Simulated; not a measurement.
## Si, point defects

Consider a 24-atom supercell of Si in the diamond structure (space group Fd-3m, No. 227; a = 5.434 Å) at its relaxed geometry.

One neutral defect a cell, atoms relaxed at fixed cell.

The values are results of Kohn–Sham DFT with the PBEsol functional, run with PAW and 420 eV plane waves, without spin-orbit coupling, not measurements.

```tsv
change	total moment of the cell	pressure	largest displacement of a host atom from its site in the perfect cell	gap of the supercell
perfect supercell	–	0.0 GPa	–	0.58 eV
Si interstitial (started 2.35 Å from the nearest host atom)	0.0 μB	1.5 GPa	0.19 Å	zero
Li interstitial (started 2.35 Å from the nearest host atom)	0.0 μB	0.7 GPa	0.10 Å	zero
Mn on a Si site, symmetric start	2.9 μB	0.0 GPa	0.03 Å	zero
C on a Si site	0.0 μB	-4.6 GPa	0.36 Å	0.10 eV
Pb on a Si site, symmetric start	0.0 μB	2.8 GPa	0.24 Å	zero
```

The magnetic state is the one reached from the starting moments; the real material's order can differ, and small cells can't hold many antiferromagnetic ones. The cell is small, so the values are those of an ordered compound at a high defect concentration; dilute-limit values will differ. The mesh was chosen for an insulator and is coarse for the gapless cases. Defects with a symmetric start kept the site's symmetry and may sit on a saddle; the others started slightly shaken. Both interstitials started near the tetrahedral site; for Si, a split interstitial is lower in energy. Spin-orbit coupling, missing from the scalar runs, can matter with Pb. Starting moments died away, wholly or in part, for Si interstitial (started 2.35 Å from the nearest host atom), Li interstitial (started 2.35 Å from the nearest host atom), C on a Si site and Pb on a Si site; another magnetic solution may exist. Gaps are those on the supercell's 4×3×4 k-mesh, which can miss the band edges: perfect Si has a gap of 0.47 eV at this level when the bands are followed from Γ to X. Gaps under 0.05 eV are given as zero.
